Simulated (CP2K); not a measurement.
# Converging the cutoff of the density grid: AgCl (I4mm, 2 atoms in the cell)

```
AgCl
1.0
    3.90482     0.00000     0.00000
    1.95241     3.38167     0.00000
    1.95241     1.12722     3.18827
Ag Cl
1 1
Cartesian
  0.03535   0.02041  -0.02887
  3.90482   2.25445   1.59414
```

Method of the run: PBE, GPW, DZVP-MOLOPT-SR-GTH basis, GTH-PBE potentials (GTH_POTENTIALS) run with CP2K 2026.2.

Base settings: CUTOFF = 500 Ry; REL_CUTOFF = 50 Ry; SMEAR/METHOD = FERMI_DIRAC; ELECTRONIC_TEMPERATURE = 232.09 K; KPOINTS/SCHEME = MONKHORST-PACK 3 3 3; XC_FUNCTIONAL = PBE; Ag/BASIS_SET = DZVP-MOLOPT-SR-GTH-q11; Ag/POTENTIAL = GTH-PBE-q11; Cl/BASIS_SET = DZVP-MOLOPT-SR-GTH-q7; Cl/POTENTIAL = GTH-PBE-q7.

The mesh stays at the base's, so the ladder's end is converged at best in this setting alone.

Only quantities that move along the ladder and can be compared are tabulated; the gap is left out on so coarse a mesh.

The starting cell has typed, rounded lattice constants, without a prior relaxation at this level. Its lattice was rescaled by up to half a per cent. One atom was moved a little off its site on purpose. Values carry the incompleteness of an atom-centred basis. In the base run, with a pressure of about 4 GPa the cell is away from its equilibrium volume at this level.

```csv
CUTOFF,largest difference of a force vector from the last step's (eV/Å)
180 Ry,0.012
200 Ry,0.024
220 Ry,0.024
250 Ry,0.002
280 Ry,0.003
300 Ry,0.001
350 Ry,0.001
400 Ry,0.000
450 Ry,0.000
500 Ry,0.000
550 Ry,0.000
600 Ry,0.000
680 Ry,0.000
750 Ry,0.000
880 Ry,0.000
1000 Ry,0.000
1200 Ry,0.000
```

Coarsest CUTOFF that holds the forces within 0.005 eV/Å of the last step, with all finer ones: 250 Ry; the step before is off by 0.024 eV/Å.
